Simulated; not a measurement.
CaF₂ (Pnma, No. 62, 12 atoms in the cell; start mp-10464; a measured phase of this formula has another space group), treated with LDA (PAW).

Settings: plane-wave cutoff 520 eV, 6×10×6 k mesh (along the axes of the cell as run), Fermi–Dirac smearing 0.01 eV, scalar-relativistic PAW data made under PBE.

Cell (relaxed at this level):

```cif
data_Ca4F8
_chemical_formula_sum 'Ca4 F8'
_space_group_name_H-M_alt 'P 1'
_space_group_IT_number 1
_cell_length_a 5.79518
_cell_length_b 3.47856
_cell_length_c 6.83686
_cell_angle_alpha 90.000
_cell_angle_beta 90.000
_cell_angle_gamma 90.000
loop_
_space_group_symop_operation_xyz
  'x, y, z'
loop_
_atom_site_label
_atom_site_type_symbol
_atom_site_fract_x
_atom_site_fract_y
_atom_site_fract_z
_atom_site_occupancy
Ca1 Ca 0.24910 0.25000 0.88721 1
Ca2 Ca 0.75090 0.75000 0.11279 1
Ca3 Ca 0.25090 0.75000 0.38721 1
Ca4 Ca 0.74910 0.25000 0.61279 1
F1 F 0.47718 0.25000 0.16575 1
F2 F 0.52282 0.75000 0.83425 1
F3 F 0.02282 0.75000 0.66575 1
F4 F 0.97718 0.25000 0.33425 1
F5 F 0.64286 0.75000 0.42692 1
F6 F 0.35714 0.25000 0.57308 1
F7 F 0.85714 0.25000 0.92692 1
F8 F 0.14286 0.75000 0.07308 1
```

Q: Predict the band gap.

A: 
- band gap: 7.99 eV (direct)

Computed values are for the static lattice.

Computing time: very roughly 80 core-seconds.

A start named mp-… is a Materials Project structure, which need not be a measured phase.
